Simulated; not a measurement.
Functionals compared on the (10-10) surface of beta Ge3N4 in its 1x1 cell (cut with top plane Ge, bottom plane Ge), outermost plane spacing 0.51 Å in the ideal cut (one of several cuts of this face) (in the relaxation 2 Ge–N bonds formed; N ended outermost), in the program (plane waves, PAW). The structure was relaxed with PBE; the other rows are single points on it, each with its references at the same level. Cutoff 420 eV (500 eV for r2SCAN). HSE06 used the coarser mesh 5x2x1.

Set-up: 28 atoms, Ge12N16, 12.8 Å thick at the start; mesh 8x3x1; 0.025 eV smearing; dipole correction on; all atoms relaxed; start symmetry kept, larger cells not searched; no spin, no spin-orbit, no U. These notes are the PBE run's.

```json
[
 {"functional": "PBE", "surface energy (J/m²)": "1.61", "rough cost of the single point": "–"},
 {"functional": "LDA", "surface energy (J/m²)": "1.91", "rough cost of the single point": "about 100 core-seconds (a rough figure)"},
 {"functional": "PBEsol", "surface energy (J/m²)": "1.73", "rough cost of the single point": "around 100 core-seconds (rough)"},
 {"functional": "RPBE", "surface energy (J/m²)": "1.46", "rough cost of the single point": "around 2.2 core-minutes (rough)"},
 {"functional": "r2SCAN", "surface energy (J/m²)": "1.91", "rough cost of the single point": "very roughly 4 core-minutes"},
 {"functional": "HSE06", "surface energy (J/m²)": "…", "rough cost of the single point": "very roughly 29 core-minutes"}
]
```

Question: Complete the blanks.

Answer: 
- HSE06, surface energy (J/m²): 1.91

The program is a code for electronic structure.
